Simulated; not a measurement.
Consider Se (space group P3_121, No. 152; a = 4.5066 Å, c = 4.9888 Å; made of chains).

One thing is altered: a hydrostatic pressure of 0.9 GPa.

Levels (PAW, earlier PAW set): r2SCAN (500 eV, no spin-orbit coupling); HSE06 (420 eV, without spin-orbit coupling); HSE06+SOC (420 eV, with spin-orbit coupling).

One geometry, relaxed with r2SCAN, under each level:

```csv
level,band gap,lowest conduction level above the VBM at special points
r2SCAN,1.13 eV,H 1.13 eV; A 1.39 eV; L 1.75 eV; Γ 2.06 eV
HSE06,1.63 eV,H 1.63 eV; A 1.94 eV; L 2.28 eV; Γ 2.65 eV
HSE06+SOC,1.60 eV,H 1.60 eV; A 1.87 eV; L 2.25 eV; Γ 2.55 eV
```

Single points use the geometry relaxed with r2SCAN. Their cutoffs differ, which shifts pressures a little. HSE06 gaps are upper bounds (no full band path). The spin-orbit shifts are approximate. Load acts through the strain it causes; cell and atoms are relaxed under it. Whether these cells are dynamically stable was not tested. No dispersion term is included, though the crystal is made of layers, chains or molecules, so its spacings can come out too wide.
